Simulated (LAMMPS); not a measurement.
Consider 40 independent impacts of a 300 eV Si atom on a fresh (110) slab of SiC (zinc blende) at 300 K, 0° from the normal (azimuth 0°), each followed for 5.4 ps in a slab 41 Å deep in molecular dynamics.

Computed with classical MD, pair style gw/zbl, file SiC.gw.zbl, run in LAMMPS.

```json
{
  "mean_depth_of_the_ions_that_stopped_in_the_slab": "11 ± 1 Å",
  "spread_of_depth": "6.9 Å",
  "share_reflected": "0 of 40",
  "share_that_reached_the_floor_of_the_slab": "0 of 40",
  "sputter_yield": "0.10 ± 0.05 atoms/ion",
  "vacant sites per ion below 4 Å": "3.2 ± 0.3",
  "extra atoms per ion below 4 Å": "4.4 ± 0.3",
  "cost": "roughly 110 core-minutes"
}
```

Potential: file SiC.gw.zbl of the LAMMPS distribution.

Caution: no electronic stopping, which lengthens ranges. Caution: depths under zero lie above the old surface, the extra atoms can include the ion, and sites are counted after a short relaxation.

Errors shown are sampling errors alone.
